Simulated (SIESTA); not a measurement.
SIESTA run on MgF2 (Pnnm, 6 atoms in the cell): relaxation of cell and atoms.

Level of theory: LDA PW92, numerical atomic orbitals DZP, PseudoDojo LDA standard norm-conserving potentials (rewritten from UPF to PSML) run with SIESTA 5.4.2.

```
MgF2
1.0
    4.57943     0.00000     0.00000
    0.00000     4.66913     0.00000
    0.00000     0.00000     3.04935
Mg F
2 4
Direct
  0.50000   0.50000   0.50000
  0.00000   0.00000   0.00000
  0.78583   0.17982   0.50000
  0.21417   0.82018   0.50000
  0.28583   0.32018   0.00000
  0.71417   0.67982   0.00000
```

Reference input (self-consistent single point, DFT, LDA PW92, numerical atomic orbitals DZP, PseudoDojo LDA standard norm-conserving potentials (rewritten from UPF to PSML)): XC.functional = LDA; XC.authors = PW92; potentials = PseudoDojo LDA standard; PAO.BasisSize = DZP; PAO.EnergyShift = 0.01 Ry; MeshCutoff = 300 Ry; kgrid.MonkhorstPack = 6 6 9; OccupationFunction = FD; ElectronicTemperature = 10 K; MaxSCFIterations = 150; SCF.Mixer.Method = Broyden; SCF.Mixer.Weight = 0.25. This run's input differs from it in these lines:

```diff
@@ -45,2 +45,7 @@
 Diag.ParallelOverK           true
+MD.TypeOfRun                 CG
+MD.Steps                     40
+MD.MaxForceTol               0.02 eV/Ang
+MD.VariableCell              true
+MD.MaxStressTol              0.05 GPa
 WriteForces                  true
```

Output (repeated stretches shortened):

```
        iscf     Eharris(eV)        E_KS(eV)     FreeEng(eV)     dDmax    Ef(eV) dHmax(eV)
   scf:    1    -5911.545157    -5908.517467    -5908.517467  1.511964 -3.526343  4.925470
   scf:    2    -5909.777005    -5909.230844    -5909.230844  0.085099 -4.142172  3.295269
   scf:    3    -5909.468110    -5909.397592    -5909.397592  0.057101 -4.937189  1.394953
   scf:    4    -5909.421603    -5909.411290    -5909.411290  0.022701 -5.622055  0.052076
   scf:    5    -5909.411494    -5909.411456    -5909.411456  0.002251 -5.635483  0.007369
   scf:    6    -5909.411473    -5909.411465    -5909.411465  0.000467 -5.633850  0.003379
   scf:    7    -5909.411467    -5909.411466    -5909.411466  0.000207 -5.632769  0.001338
   scf:    8    -5909.411467    -5909.411467    -5909.411467  0.000097 -5.632458  0.000614
SCF Convergence by DM+H criterion
max |DM_out - DM_in|         :     0.0000969250
max |H_out - H_in|      (eV) :     0.0006137616
SCF cycle converged after 8 iterations

Using DM_out to compute the final energy and forces

siesta: E_KS(eV) =            -5909.4115

siesta: E_KS - E_eggbox =     -5909.4115

siesta: Atomic forces (eV/Ang):
     1    0.000000    0.000000   -0.000000
     2    0.000000   -0.000000   -0.000000
     3    0.106007   -0.038871    0.000000
     4   -0.106007    0.038871    0.000000
     5    0.106007    0.038871   -0.000000
     6   -0.106007   -0.038871   -0.000000
   Tot    0.000000   -0.000000    0.000000
   Max    0.106007
   Res    0.053226    sqrt( Sum f_i^2 / 3N )
   Max    0.106007    constrained

   [... lines left out ...]
siesta: Pressure (static):        -87.58835433  kBar
siesta: Pressure (total):        -87.58835433  kBar
No target stress found, assuming hydrostatic MD.TargetPressure.
Target stress (kBar)
outcell: Cell volume (Ang**3)        :     60.3065
        iscf     Eharris(eV)        E_KS(eV)     FreeEng(eV)     dDmax    Ef(eV) dHmax(eV)
siesta: Pressure (static):          0.13860403  kBar
siesta: Pressure (total):          0.13860403  kBar
outcell: Cell volume (Ang**3)        :     60.3065
siesta: FreeEng =     -5909.560372
   [... lines left out ...]
   4  7.466   1.795   0.041   2.096   2.037   2.094  -0.214  -0.186  -0.211
   [... 5 lines left out ...]

mulliken: Qtot =       48.000

Mulliken Atomic Populations:
Atom #   charge [q] valence [e]  Species
     1     0.932905    9.067095  Mg
     2     0.932913    9.067087  Mg
     3    -0.466459    7.466459  F
     4    -0.466450    7.466450  F
     5    -0.466442    7.466442  F
     6    -0.466467    7.466467  F
 Total     0.000000
```

The run converged. 

Summary of the result:
Free energy E − TS: -5909.5604 eV
Top of the valence band (on the code's own zero): -8.93 eV
Gap on the k-point mesh: 7.18 eV
Pressure: 0.01 GPa
Largest force (vector length): 0.003 eV/Å
Final cell: a = 4.4281 Å, b = 4.4960 Å, c = 3.0292 Å, α = β = γ = 90.00°
Final volume per atom: 10.05 Å³
Relaxation steps: 19

The starting cell comes from a database of computed structures (which also holds hypothetical and non-ambient phases and stackings), without a prior relaxation at this level. Its lattice was rescaled by a random factor within 2.5 % of one. Values carry the incompleteness of an atom-centred basis.

Cost on one core of a shared machine: roughly 5 min.
